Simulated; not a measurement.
The reference is MgS in the rock salt structure (space group Fm-3m, No. 225; a = 5.230 Å).

Structures relaxed with PBE, no SOC.

Base:

Simulated powder pattern, Cu Kα, λ = 1.54184 Å (kinematic, ideal powder, no thermal factors, no anomalous dispersion; the 8 strongest lines at most, above 2 %, up to 2θ = 90°):

```tsv
2θ (°)	I/Imax (%)	hkl
29.59	3.7	(111)
34.29	100	(200)
49.28	66	(220)
61.41	22	(222)
72.26	9.8	(400)
82.48	27	(420)
```

Modification: a hydrostatic pressure of 3 GPa.

Q: How do the reflections move or split?

A: 
Simulated powder pattern, Cu Kα, λ = 1.54184 Å (kinematic, ideal powder, no thermal factors, no anomalous dispersion; the 8 strongest lines at most, above 2 %, up to 2θ = 90°):

```json
[
 {"2θ (°)": "29.97", "d (Å)": "2.982", "I/Imax (%)": "3.7", "hkl": "(111)"},
 {"2θ (°)": "34.74", "d (Å)": "2.582", "I/Imax (%)": "100", "hkl": "(200)"},
 {"2θ (°)": "49.95", "d (Å)": "1.826", "I/Imax (%)": "66", "hkl": "(220)"},
 {"2θ (°)": "62.28", "d (Å)": "1.491", "I/Imax (%)": "22", "hkl": "(222)"},
 {"2θ (°)": "73.32", "d (Å)": "1.291", "I/Imax (%)": "9.8", "hkl": "(400)"},
 {"2θ (°)": "83.76", "d (Å)": "1.155", "I/Imax (%)": "27", "hkl": "(420)"}
]
```

The indices refer to the base's conventional cell; one index is shown for lines that coincide.

Load acts through the strain it causes; cell and atoms are relaxed under it. No phonon test of stability was made.
